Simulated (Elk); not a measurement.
Elk run on zincblende InN (R3m with one atom displaced, 2 atoms in the cell): self-consistent single point.

Method: LDA (PW92), all-electron FP-LAPW, Elk's shipped species files, APW+lo basis with extra local orbitals in Elk.

```
InN
1.0
    0.00000     2.47755     2.47755
    2.47755     0.00000     2.47755
    2.47755     2.47755     0.00000
In N
1 1
Direct
  0.00583   0.00583   0.00583
  0.25000   0.25000   0.25000
```

Reference input (self-consistent single point, DFT, LDA (PW92), all-electron FP-LAPW, Elk's shipped species files, APW+lo basis with extra local orbitals): rgkmax = 7.5; swidth = 0.000734986 Ha; ngridk = 4 4 4; gmaxvr = 14 1/bohr; nxlo = 2; lorbcnd = true; rmtscf = 0.84; lmaxi = 2; maxscl = 100. This run's input differs from it in these lines:

```diff
@@ -23,2 +23,8 @@
   0.000734986
+
+epspot
+  3.7e-11
+
+epsengy
+  3.7e-09
```

Log, with long lists cut:

```
│ Self-consistent loop started │
│ Loop number : 1 │
 total energy                :     -5933.73935944
│ Loop number : 2 │
 total energy                :     -5933.83890538
RMS change in Kohn-Sham potential (target) :   0.3072252436     (  0.3700000000E-10)
Absolute change in total energy (target)   :   0.9954594209E-01 (  0.3700000000E-08)
│ Loop number : 3 │
 total energy                :     -5934.16188645
RMS change in Kohn-Sham potential (target) :   0.2087892316     (  0.3700000000E-10)
Absolute change in total energy (target)   :   0.3478675480     (  0.3700000000E-08)
│ Loop number : 4 │
   [... lines left out ...]
Absolute change in total energy (target)   :   0.4367575457E-07 (  0.3700000000E-08)
│ Loop number : 98 │
 total energy                :     -5932.47841944
RMS change in Kohn-Sham potential (target) :   0.2244816978E-08 (  0.3700000000E-10)
Absolute change in total energy (target)   :   0.7929520507E-07 (  0.3700000000E-08)
│ Loop number : 99 │
 total energy                :     -5932.47841951
RMS change in Kohn-Sham potential (target) :   0.1863869187E-08 (  0.3700000000E-10)
Absolute change in total energy (target)   :   0.4531375453E-07 (  0.3700000000E-08)
│ Loop number : 100 │
Reached self-consistent loops maximum

Energies :
 Fermi                       :     0.238935919535
 total energy                :     -5932.47841955

Density of states at Fermi energy :    22.90025608
 (states/Hartree/unit cell)

Estimated indirect band gap :   0.7874537394E-01
 from k-point      1 to k-point      2
Estimated direct band gap   :   0.9397863639E-01
 at k-point      2

Charges :
 core                        :    32.00000000
 valence                     :    24.00000000
 interstitial                :    3.972642226
 muffin-tins (core leakage)
  species :    1 (In)
   atom    1                 :    46.44124484     (  0.1371808549E-02)
  species :    2 (N)
   atom    1                 :    5.586112930     (  0.4095161244E-05)
 total in muffin-tins        :    52.02735777
 total calculated charge     :    55.99942024
 total charge                :    56.00000000
 error                       :   0.5797641701E-03

│ Self-consistent loop stopped │
```

The run ended unconverged after 100 iterations. The band gaps estimated in the log aren't real gaps of InN: the density of states at the Fermi energy isn't zero, so levels lie there, and the 4 × 4 × 4 k-mesh is coarse. 

The starting cell has typed, rounded lattice constants, without a prior relaxation at this level. Its lattice was rescaled by up to half a per cent. One atom was moved a little off its site on purpose. Values depend on the basis (sphere radii, cutoffs, local orbitals), which need not be converged.

Cost on one core of a shared machine: roughly 3 min.
